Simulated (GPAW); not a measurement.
GPAW is run on GaSe (P6_3mc, 16 atoms in the cell), and the run fails. The aim is a self-consistent single point with DFT LDA (Perdew-Wang 92), plane waves, GPAW PAW datasets LDA (gpaw-data 1.0.1).

This input was run:

```python
from ase import Atoms
from ase.units import GPa
from gpaw import GPAW, PW, FermiDirac

atoms = Atoms(['Ga', 'Ga', 'Ga', 'Ga', 'Ga', 'Ga', 'Ga', 'Ga', 'Se', 'Se', 'Se', 'Se', 'Se', 'Se', 'Se', 'Se'],
              cell=[[3.774320, 0.000000, 0.000000],
                    [-1.887160, 3.268657, 0.000000],
                    [0.000000, 0.000000, 33.009030]],
              scaled_positions=[[0.333333, 0.666667, 0.214200],
                                [0.666667, 0.333333, 0.714200],
                                [0.000000, 0.000000, 0.537660],
                                [0.000000, 0.000000, 0.037660],
                                [0.333333, 0.666667, 0.288090],
                                [0.666667, 0.333333, 0.788090],
                                [0.000000, 0.000000, 0.963790],
                                [0.000000, 0.000000, 0.463790],
                                [0.000000, 0.000000, 0.679270],
                                [0.000000, 0.000000, 0.179270],
                                [0.666667, 0.333333, 0.928830],
                                [0.333333, 0.666667, 0.428830],
                                [0.666667, 0.333333, 0.072590],
                                [0.333333, 0.666667, 0.572590],
                                [0.000000, 0.000000, 0.323070],
                                [0.000000, 0.000000, 0.823070]],
              pbc=True)

calc = GPAW(mode=PW(600),
            xc='PBE-sol',
            kpts={'size': (4, 4, 1), 'gamma': True},
            occupations=FermiDirac(0.0),
            nbands=-4,
            convergence={'forces': 0.001, 'bands': -2},
            symmetry={'symmorphic': False, 'tolerance': 0.0005},
            maxiter=100,
            txt='-')

atoms.calc = calc

energy = atoms.get_potential_energy()
print('Energy (eV):', round(energy, 6))
forces = atoms.get_forces()
print('Forces (eV/Ang):')
print(forces.round(5))
stress = atoms.get_stress()
print('Stress (GPa, Voigt):', (stress / GPa).round(4))
```

Output (repeated stretches shortened):

```
Input parameters:
  convergence: {bands: -2,
                forces: 0.001}
  kpts: {gamma: True,
         size: (4, 4, 1)}
  maxiter: 100
  mode: {ecut: 600.0,
         name: pw}
  nbands: -4
  occupations: {fixmagmom: False,
                name: fermi-dirac,
                width: 0.0}
  symmetry: {symmorphic: False,
             tolerance: 0.0005}
  xc: PBE-sol

Traceback (most recent call last):
   [... frames left out ...]
ValueError: not enough values to unpack (expected 2, got 1)

During handling of the above exception, another exception occurred:

Traceback (most recent call last):
   [... frames left out ...]
NameError: Unknown functional: PBE-sol.
```

Problem. Read the log: what does the program object to, and what is the fix?

Solution. The fault is the value given to `xc`: GPAW knows the key, but no functional by the name 'PBE-sol'. To fix it, give a functional name that GPAW knows, here 'LDA', since an LDA run is the aim. The program stopped before any SCF iteration.

The sound input it was made from differs as follows (other fixes are possible):
```diff
-            xc='PBE-sol',
+            xc='LDA',
```

With that input, the run converged in 37 iterations: free energy E − TS (from the program's reference atoms) -70.1050 eV; top of the valence band (on the code's own zero) 3.90 eV; gap on the k-point mesh 0.81 eV; pressure -1.29 GPa; largest force (vector length) 0.069 eV/Å (DFT LDA (Perdew-Wang 92), plane waves, GPAW PAW datasets LDA (gpaw-data 1.0.1)).

On the sound input: the starting cell comes from a database of computed structures (which also holds hypothetical and non-ambient phases and stackings), without a prior relaxation at this level.
